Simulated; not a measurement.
Slabs of growing thickness of the unreconstructed (0001) surface of hcp Co, ferromagnetic, cut through 3 bonds a cell: one cell (area 5.382 Å²), one k-mesh (17x17x1), Fermi-Dirac smearing 0.1 eV, spin-polarised, all atoms relaxed, both faces alike. ε = E − N × (-5126.05 eV), an offset taken to keep the numbers short.

Level of theory: PBE (plane waves to 420 eV, PAW).

```json
[
 {"atoms N": "4", "ε (eV)": "1.020", "work function (eV)": "4.97"},
 {"atoms N": "6", "ε (eV)": "0.824", "work function (eV)": "4.97"},
 {"atoms N": "8", "ε (eV)": "0.620", "work function (eV)": "4.96"},
 {"atoms N": "10", "ε (eV)": "0.417", "work function (eV)": "4.96"},
 {"atoms N": "14", "ε (eV)": "?", "work function (eV)": "4.97"}
]
```

### Question
Fit ε = 2Aγ + N δ to the rows given, find the surface energy γ and predict ε for the thickest slab.

### Answer
Least squares gives δ = -0.1007 eV an atom and an intercept of 1.425 eV, so γ = 1.425/(2 × 5.382) eV/Å² × 16.02 = 2.12 J/m². For N = 14: 1.425 + 14 × (-0.1007) = 0.015 eV; the run gave 0.012 eV, 0.003 eV from the prediction. Against a separate bulk run in a cell laid along the same planes the thickest slab gives γ = 2.14 J/m².

Left out: 2 runs of this family that did not converge or found no flat vacuum level.
